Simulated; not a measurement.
The parent structure is V in the bcc (W type) structure (space group Im-3m, No. 229; a = 2.9988 Å; relaxed with 0.1 eV smearing). Axes: x, y, z lie along the cube axes.

Computed with Kohn–Sham DFT with the PBE functional, run with PAW and 420 eV plane waves, no spin-orbit coupling, earlier PAW set.

A first run, uniaxial strain ε_xx = +1.31 %, gives secant values C11 ≈ 260 GPa and C12 ≈ 130 GPa from its stress. A second run applies biaxial strain +1.11 %, plane normal [001], relaxed out of plane.

Q: What does linear elasticity predict for −ε⊥/ε∥ in the second run, and what does the run give?

A: Linear elasticity: 2 C12/C11 = 1.00. The run gives 1.05; any difference comes from nonlinear terms at these strains and numerical noise.

No phonon test of stability was made. The final runs are not spin-polarised.
